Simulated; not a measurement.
Troubleshooting the program: a failed run on a (001) slab of CdSe (cut from a parent of space group no. 186; 8 atoms in the cell). The aim is a self-consistent single point with DFT, PBE, plane waves, PAW files.

Cell that was meant: a = 4.3147 Å, b = 4.3147 Å, c = 25.6144 Å, α = 90.00°, β = 90.00°, γ = 120.00°.

Part of the input:

Input:
```yaml
kpoints:
  mp_grid:
    grid: [9, 9, 1]
    shift: [1, 1, 0]
hamiltonian:
  xc: pbe
  pseudopotentials:
```

Log, with long lists cut:

```
Error: invalid value for `kpoints.mp_grid.shift`: each number counts steps of the mesh from Γ, half a step is 0.5 and a whole step moves no point: type 0.5 for a flag of 1, and leave whole steps out of any other number: each must be finite and in (-1, 1); got [1, 1, 0]
```

Question: Read the log: what does the program object to, and what is the fix?

Answer: The fault is a mesh shift typed as a flag of 1. The shift is counted in steps of the mesh here, so half a step is 0.5; the flag 1 belongs to another code's convention. To fix it, type 0.5 for half a step, or no shift. The program stopped before any SCF iteration.

The sound input it was made from differs as follows (other fixes are possible):
```diff
-    shift: [1, 1, 0]
```

With that input, the run converged in 23 iterations: free energy E − TS (on the zero of these files) -54897.8716 eV; Fermi level (on the code's own zero) 2.16 eV; largest force (vector length) 0.671 eV/Å (DFT, PBE, plane waves, PAW files).

On the sound input: the starting cell was generated: these elements placed on a structure prototype, without a prior relaxation; it need not be a known phase or ordering of this composition. The slab is cut from that crystal, and its faces are unrelaxed. Its lattice was rescaled in the plane by a random factor within 2.5 % of one. Spin polarisation is off, though cut faces can carry moments; the slab shows no gap.
